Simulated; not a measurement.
Input:

```
SnSe
1.0
    0.00000     2.89658     2.89658
    2.89658     0.00000     2.89658
    2.89658     2.89658     0.00000
Sn Se
1 1
Direct
  0.00000   0.00000   0.00000
  0.50000   0.50000   0.50000
```

No spin polarisation.

Method: PBE (PAW; 420 eV plane waves; no spin-orbit coupling), earlier PAW set. Settings: 9×9×9 k-points, 0.05 eV Fermi–Dirac smearing.

### Question
Predict the pressure and space group.

### Answer
The pressure is 8.8 GPa and the space group is Fm-3m (No. 225).

The cells carry an imposed strain or load. Stability against distortions was not tested. The cell was made from SnSe in the rock salt structure (space group Fm-3m, No. 225) by this change: isotropic strain −4.41 %.
